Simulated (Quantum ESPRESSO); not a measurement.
Density of states of Zr (Im-3m, 1 atom in the cell).

```
Zr
1.0
   -1.79085     1.79085     1.79085
    1.79085    -1.79085     1.79085
    1.79085     1.79085    -1.79085
Zr
1
Direct
  0.00000   0.00000   0.00000
```

Computed with revPBE, GBRV 1.5 ultrasoft (PBE) pseudopotentials (plane waves; Quantum ESPRESSO).

SCF settings: ecutwfc = 40 Ry; ecutrho = 320 Ry; occupations = smearing; smearing = cold; degauss = 0.0147 Ry; input_dft = revpbe; potentials = {Zr: zr_pbe_v1.uspp.F.UPF}; K_POINTS = automatic 17 17 17 1 1 1; conv_thr = 1e-09 Ry; mixing_beta = 0.3. Keys of the DOS step: nscf.calculation = nscf; nscf.verbosity = high; nscf.nbnd = 12; nscf.startingwfc = random; nscf.diago_thr_init = 1e-06; nscf.diagonalization = cg; nscf.K_POINTS = automatic 26 26 26 0 0 0; dos.x.fildos = dos.dat; dos.x.Emin = -15 eV; dos.x.Emax = 30 eV; dos.x.DeltaE = 0.05 eV; dos.x.ngauss = 0; dos.x.degauss = 0.02205 Ry.

The starting cell comes from a database of computed structures (which also holds hypothetical and non-ambient phases and stackings), without a prior relaxation at this level. Its lattice was rescaled by a random factor within 2.5 % of one.

Total DOS (both spins), as means of the tabulated values in each energy bin; the zero is the program's Fermi level or highest filled level, and the curve is cut to this window:

```
E (eV) | states/eV/cell
    -7.80 |  0.00
    -7.40 |  0.00
    -7.00 |  0.00
    -6.60 |  0.00
    -6.20 |  0.00
    -5.80 |  0.00
    -5.40 |  0.01
    -5.00 | # 0.06
    -4.60 | # 0.09
    -4.20 | ## 0.12
    -3.80 | ### 0.17
    -3.40 | ### 0.23
    -3.00 | ###### 0.40
    -2.60 | ############# 0.84
    -2.20 | ################# 1.13
    -1.80 | #################### 1.31
    -1.40 | ############## 0.92
    -1.00 | ############# 0.87
    -0.60 | ############################ 1.80
    -0.20 | ############################# 1.90
     0.20 | ############################## 1.96
     0.60 | ####################### 1.54
     1.00 | ############# 0.83
     1.40 | ####### 0.44
     1.80 | ####### 0.46
     2.20 | ############ 0.77
     2.60 | ############### 0.99
```

Around zero the curve holds about 1.9 states/eV/cell.
